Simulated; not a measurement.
Input and output of a self-consistent single point for the (100) slab of AlP (cut from a parent of space group no. 216; 8 atoms in the cell) (unnamed code).

Computed with PBE, harder PAW files (source: dft) (plane waves; the unnamed code).

```yaml
crystal:
  lattice:
    - [3.86997, 0.00000, 0.00000]
    - [-3.86997, 3.86997, 0.00000]
    - [0.00000, 0.00000, 23.57770]
  atoms:
    - { symbol: Al, position: [0.99180, 0.99788, 0.47165] }
    - { symbol: Al, position: [0.00256, 0.50044, 0.35559] }
    - { symbol: Al, position: [0.00842, 0.00393, 0.70204] }
    - { symbol: Al, position: [0.00896, 0.50149, 0.58510] }
    - { symbol: P, position: [0.50632, 0.50617, 0.29908] }
    - { symbol: P, position: [0.51031, 0.00513, 0.41351] }
    - { symbol: P, position: [0.48167, 0.48785, 0.52819] }
    - { symbol: P, position: [0.48996, 0.99712, 0.64484] }
```

Reference input (self-consistent single point, DFT, PBE, plane waves, harder PAW files (source: dft)): basis.ecutwfc = 66.1 Ry; kpoints.mp_grid.grid = 8 6 1; hamiltonian.xc = pbe; hamiltonian.pseudopotentials = {kind: paw, source: dft}; scf.occupations.method = cold; scf.occupations.width = 0.0037 Ry. This run's input differs from it in these lines:

Unnamed-code input:
```diff
@@ -18,3 +18,3 @@
   mp_grid:
-    grid: [8, 6, 1]
+    grid: [7, 5, 1]
 hamiltonian:
@@ -27,3 +27,3 @@
     method: cold
-    width: 0.0037 Ry
+    width: 0.022 Ry
 output:
```

Log, with long lists cut:

```
SCF iter   1: F=—  HF=-12750.089806 eV  |F-HF|=—  |Δ(HF+E_count)|=         —  Δρ=3.59e-2  dr2=4.60e1  ethr=3.10e-3  ⟨swp⟩=9.1  Hψ=3693  notcnv=0
all-band conjugate gradients solve this SCF's bands
preconditioner: auto → LDOS
SCF iter   2: F=—  HF=-12748.534953 eV  |F-HF|=—  |Δ(HF+E_count)|=    1.55e0  S|Δr|=    0.00e0  Δρ=2.06e-2  dr2=2.23e1  ethr=3.10e-3  ⟨swp⟩=4.2  Hψ=1493  notcnv=0  defer=30
   [... lines left out ...]
SCF iter  10: F=—  HF=-12747.542997 eV  |F-HF|=—  |Δ(HF+E_count)|=   6.47e-7  S|Δr|=    0.00e0  Δρ=9.18e-6  dr2=1.23e-6  ethr=6.66e-8  ⟨swp⟩=1.0  Hψ=686  notcnv=0  defer=23
SCF iter  11: F=—  HF=-12747.542997 eV  |F-HF|=—  |Δ(HF+E_count)|=   8.63e-8  S|Δr|=    0.00e0  Δρ=3.31e-6  dr2=1.91e-7  ethr=1.93e-9  ⟨swp⟩=2.4  Hψ=1106  notcnv=0  defer=23
SCF iter  12: F=-12747.542997 eV  HF=-12747.542997 eV  |F-HF|=1.58e-8  |Δ(HF+E_count)|=   1.65e-8  S|Δr|=    0.00e0  Δρ=1.19e-6  dr2=2.00e-8  ethr=1.56e-10  ⟨swp⟩=20.9  Hψ=4152  notcnv=0
SCF 1 converged in 12 iterations: F = -12747.542997 eV  dr2 = 2.00e-8
Stability not checked (fill_not_monotonic)
Free energy (F): -12747.542997 eV
Internal energy: -12747.567157 eV  (E = F + TS)
E sigma→0 (E₀):  -12747.551050 eV
Entropy (-TS):   0.024160 eV (3.020 meV/atom)
Fermi energy:    -0.000064 eV
--- Forces (eV/Å), atoms counted from 1 ---
  atom   1  Al     0.35150900    -0.34975473    -0.71231839
  atom   2  Al    -0.07493352     0.15262250    -0.34193205
  atom   3  Al    -0.40005616     0.00700524     0.35989290
  atom   4  Al    -0.51945216    -0.14937854     0.12244548
   [... lines left out ...]
  atom   8  P      0.44841724     0.08292353    -0.25533100
--- Stress (GPa, compression-positive) ---
        0.760169      -0.030261      -0.288518
       -0.030261      -0.624770       0.193839
       -0.288518       0.193839       0.973124
  P = ⅓ Tr σ = 0.3695 GPa (3.695 kbar)
  The stress holds the Pulay correction. Without it, at fixed plane waves, as pw.x and ABINIT print it: P = 0.3673 GPa
```

The run converged in 12 iterations. Against the reference run the free energy goes up by 2.3 meV/atom and the largest force moves little (0.869 to 0.868 eV/Å).

The starting cell comes from a database of computed structures (which also holds hypothetical and non-ambient phases and stackings), without a prior relaxation at this level. The slab is cut from that crystal, and its faces are unrelaxed. Its atoms were displaced at random. Spin polarisation is off, though cut faces can carry moments; the slab shows no gap. The two faces of this cut differ, and no dipole correction was used.

Cost on one core of a shared machine: roughly 60 s.
